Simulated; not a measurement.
## Li, response to strain

Take Li in the bcc (W type) structure (space group Im-3m, No. 229; relaxed with 0.1 eV smearing) as the base.

```
CELL_PARAMETERS angstrom
     -1.73814     1.73814     1.73814
      1.73814    -1.73814     1.73814
      1.73814     1.73814    -1.73814
ATOMIC_POSITIONS crystal
  Li 0.00000 0.00000 0.00000
```

Cartesian axes are those of the cell as printed.

Strains are applied to the cell and any free atomic positions relax; under biaxial strain the out-of-plane vector relaxes too.

The values are results of r2SCAN, PAW, 500 eV (no spin-orbit coupling), earlier PAW set, not measurements.

Notes on the quantities. energy relative to the base: free energy F; pressure: mean of the normal stresses, compression positive.

| change | space group | energy relative to the base | volume per atom | pressure |
|---|---|---|---|---|
| base | Im-3m (No. 229) | 0 meV/atom | 21.00 Å³ | 0.0 GPa |
| biaxial strain −2.19 %, plane normal [001], relaxed out of plane | I4/mmm (No. 139) | +0.2 meV/atom | (withheld) | 0.0 GPa |
| biaxial strain +0.68 %, plane normal [001], relaxed out of plane | I4/mmm (No. 139) | 0.0 meV/atom | 21.05 Å³ | 0.0 GPa |
| biaxial strain +0.76 %, plane normal [001], relaxed out of plane | I4/mmm (No. 139) | 0.0 meV/atom | 21.05 Å³ | 0.0 GPa |
| biaxial strain −0.46 %, plane normal [111], relaxed out of plane | R-3m (No. 166) | +0.1 meV/atom | 20.86 Å³ | 0.1 GPa |
| isotropic strain +5.60 % | Im-3m (No. 229) | +21 meV/atom | 24.73 Å³ | -1.6 GPa |
| uniaxial strain ε_yy = −5.68 % | I4/mmm (No. 139) | +3.3 meV/atom | 19.81 Å³ | 0.8 GPa |
| uniaxial strain ε_yy = −1.11 % | I4/mmm (No. 139) | +0.1 meV/atom | 20.77 Å³ | 0.2 GPa |
| uniaxial strain ε_yy = −0.74 % | I4/mmm (No. 139) | +0.1 meV/atom | 20.85 Å³ | 0.1 GPa |
| tensor shear ε_xz = +0.63 % | Fmmm (No. 69) | +0.1 meV/atom | 21.00 Å³ | 0.0 GPa |

Complete the table.


- biaxial strain −2.19 %, plane normal [001], relaxed out of plane, volume per atom: 20.97 Å³

Stability against distortions was not tested.
